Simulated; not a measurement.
**A computed series for SiC: thickness series**

The parent structure is SiC in the wurtzite structure (space group P6_3mc, No. 186; a = 3.092 Å, c = 5.074 Å). Axes: x lies along a and z along c of the hexagonal cell.

Free-standing slabs (4 atom(s) a layer) normal to the y axis with 15 Å of vacuum; in-plane cell held at bulk.

Computed with plane-wave PAW DFT at the PBE level (unnamed code 420 eV), spin-orbit coupling left out, earlier PAW set.

Candidates:
(a) 3 layers
(b) 4 layers
(c) 2 layers

Notes on the quantities. excess energy per area of both faces: slab less bulk energy over the cell's area: twice a surface energy.

Task: Order them by excess energy per area of both faces, highest first.

Result: (b) 4 layers (4.68 J/m²), (a) 3 layers (4.64 J/m²), (c) 2 layers (4.40 J/m²)

Slab and bulk use different k-meshes, which limits the precision of the excess energy. No phonon test of stability was made.
